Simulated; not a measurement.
Structure of amorphous In$_{9}$Ga$_{9}$Zn$_{9}$O$_{35}$H (periodic cell):

```
CELL_PARAMETERS angstrom
      9.23238     0.00000     0.00000
      0.00000     9.23238     0.00000
      0.00000     0.00000     9.23238
ATOMIC_POSITIONS crystal
  In 0.02937 0.55162 0.64658
  In 0.95673 0.89438 0.63106
  In 0.85875 0.39474 0.03064
  In 0.69315 0.58004 0.77457
  In 0.71267 0.43690 0.40723
  In 0.08980 0.05285 0.23070
  In 0.77799 0.23750 0.68559
  In 0.50358 0.20380 0.91708
  In 0.50159 0.09990 0.49097
  Ga 0.21630 0.01977 0.86235
  Ga 0.36659 0.34609 0.21646
  Ga 0.32479 0.71450 0.80284
  Ga 0.88568 0.02498 0.95745
  Ga 0.22242 0.38988 0.86996
  Ga 0.08234 0.42767 0.29841
  Ga 0.92928 0.73260 0.30988
  Ga 0.26431 0.69178 0.18280
  Ga 0.57574 0.74783 0.43524
  Zn 0.35102 0.47577 0.51420
  Zn 0.77457 0.01419 0.37976
  Zn 0.61735 0.60379 0.14011
  Zn 0.01851 0.67333 0.96567
  Zn 0.60870 0.90785 0.74325
  Zn 0.64932 0.18879 0.16152
  Zn 0.23180 0.86670 0.47956
  Zn 0.44259 0.93039 0.15095
  Zn 0.17893 0.20848 0.56016
  O  0.73028 0.87791 0.55173
  O  0.16959 0.26445 0.19869
  O  0.73944 0.66425 0.32974
  O  0.26525 0.53312 0.71380
  O  0.84825 0.17277 0.08615
  O  0.10272 0.39615 0.49994
  O  0.07544 0.97825 0.00216
  O  0.08841 0.03913 0.47780
  O  0.24655 0.88518 0.25760
  O  0.24084 0.20599 0.77175
  O  0.92099 0.08285 0.76305
  O  0.03059 0.44551 0.88503
  O  0.68780 0.35758 0.86212
  O  0.72364 0.90744 0.93950
  O  0.72108 0.20575 0.46543
  O  0.90161 0.92174 0.24763
  O  0.57292 0.38962 0.21953
  O  0.52316 0.72601 0.80364
  O  0.92213 0.71338 0.77482
  O  0.43938 0.87669 0.51811
  O  0.36709 0.26888 0.43440
  O  0.57067 0.11542 0.71312
  O  0.47490 0.72697 0.22240
  O  0.20742 0.86815 0.72351
  O  0.88744 0.40425 0.25955
  O  0.36977 0.37596 0.00301
  O  0.54555 0.56278 0.52614
  O  0.76838 0.61024 0.00006
  O  0.05047 0.63380 0.18250
  O  0.57564 0.03232 0.27968
  O  0.04455 0.72718 0.48279
  O  0.27959 0.51763 0.29792
  O  0.23932 0.67852 0.98076
  O  0.39070 0.00113 0.96103
  O  0.81767 0.45973 0.61656
  H  0.74224 0.80643 0.97057
```

Method: PBE, scalar-relativistic without spin-orbit coupling (plane waves to 420 eV, PAW). Neutral PBE cell, which sets geometry, pressure and energy: sampling: a 2×2×2 Γ-centred mesh; Fermi-Dirac width 0.02 eV; collinear spin, started from a total moment of 1 μB. The usual formal charges leave 3 electrons over, so the level spacing at the Fermi energy parts defect or band states and needn't be the band gap.

A CHGNet melt-quench gave the starting glass, which DFT then relaxed. O atoms were pushed apart under 1.9 Å during the dynamics, to hinder bonds among them. The hot cell started wider than the set density and was brought back towards it in steps. It is the lowest in DFT energy of 2 quenches. It is a model cell: composition and starting density were chosen by hand, and all elements were melted together. No dispersion term was used. Its density started from a set value of 5.93 and ended at 5.93 g/cm³. The simulated quench (nominally 530 K/ps over its main leg) is rapid and tends to freeze in more defects than a deposited or slowly cooled glass has. A cell of this size samples the disorder only roughly. The volume was held where the preparation left it. Cycles of charging lowered its energy after that relaxation.

Task: Give the pressure, the energy against reference phases and the spacing of the highest filled and lowest empty levels.

Result: 
```yaml
Pressure on a 2×2×2 Γ-centred mesh: 3.51 GPa
Largest force and stress component on that mesh (the relaxation ran on the zone centre alone): 0.42 eV/Å and 4.3 GPa
Energy relative to spinel ZnGa2O4 + bixbyite In2O3 + wurtzite ZnO + H2 gas + tetragonal indium (lowest mix at this level among the phases computed, not always the ambient ones): 162 meV/atom
Level spacing at the Fermi energy on a 2×2×2 Γ-centred mesh (PBE): within the smearing (under twice its width)
net_moment: 0.00 μB
```

Task: At PBE and the zone centre, how localised are the states just below and above the Fermi level (participation number: the atoms over which a state spreads)?

Result: The highest filled state is spread over 13.3 atoms' worth, largest on In8, with weights by element (charge in smoothed Voronoi cells) O 0.50, In 0.24, Zn 0.21. The lowest empty state is spread over 12.4 atoms' worth, largest on In8, with weights by element (charge in smoothed Voronoi cells) O 0.50, In 0.24, Zn 0.21.

The spare electrons fill defect levels or the bottom of the conduction band, and the levels at the Fermi energy are partly filled.

Cut-offs for bonds: In-In 3.12 Å, In-Ga 2.90 Å, In-Zn 2.90 Å, In-O 2.58 Å, In-H 2.08 Å, Ga-Ga 2.68 Å, Ga-Zn 2.68 Å, Ga-O 2.36 Å, Ga-H 1.84 Å, Zn-Zn 2.68 Å, Zn-O 2.52 Å, Zn-H 1.84 Å, O-O 1.58 Å, O-H 1.16 Å, H-H 0.90 Å. Two cations that share two anions don't count as bonded, nor two that share one unless they lie closer than In-In 3.04 Å, In-Ga 2.82 Å, In-Zn 2.82 Å, Ga-Ga 2.61 Å, Ga-Zn 2.61 Å, Zn-Zn 2.61 Å.

Added carriers, by PBE, scalar-relativistic without spin-orbit coupling on the zone centre alone. Charged cells keep the cell fixed and stand in a uniform background, with no image correction, at a width of 0.01 eV; where the count is odd the moment is locked at 1 μB, unless the neutral cell bore moments. Each starts from the undistorted neutral geometry alone. PBE's self-interaction favours spread-out carriers, so it can miss traps that a hybrid finds.

Task: What happens at PBE when the cell takes an extra electron and the atoms relax?

Result: Relaxation lowers the charged cell by 0.42 eV. The largest moves are O61 0.20 Å, Zn24 0.12 Å, In8 0.12 Å, O57 0.10 Å. No bond crosses its cut-off with a change of over 0.15 Å (metal-metal contacts aside). Made neutral again at that geometry, the cell lies +0.30 eV from the neutral start.

Task: What happens at PBE when the cell takes a hole and the atoms relax?

Result: Relaxation lowers the charged cell by 0.52 eV. The largest moves are Zn24 0.33 Å, In8 0.31 Å, O61 0.26 Å, O32 0.14 Å. Bonds formed: In8-O37. Made neutral again at that geometry, the cell lies +0.75 eV from the neutral start.

Task: What happens at PBE when the cell takes two holes and the atoms relax?

Result: Relaxation lowers the charged cell by 0.75 eV. The largest moves are Zn24 0.36 Å, In8 0.34 Å, O32 0.29 Å, O61 0.28 Å. Bonds broken: In4-O46. Bonds formed: In4-O54, In8-O37, Zn24-O42. Made neutral again at that geometry, the cell lies +0.85 eV from the neutral start.
